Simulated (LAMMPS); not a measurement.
Surface tension of the liquid across the composition of Au (fcc) with a share x of Au sites Pd; each row has its own temperature.

All values are model results, not measurements: classical MD, pair style eam, the elements' _u3.eam files (universal-3 set of Foiles, Baskes and Daw), run in LAMMPS.

```json
[
 {"x": "0.25", "surface tension": "0.59 ± 0.03 N/m", "T (K)": "1750"},
 {"x": "0.5", "surface tension": "0.65 ± 0.03 N/m", "T (K)": "1900"},
 {"x": "0.75", "surface tension": "0.78 ± 0.03 N/m", "T (K)": "2050"}
]
```

Uncertainties are statistical and leave out the potential's own error.
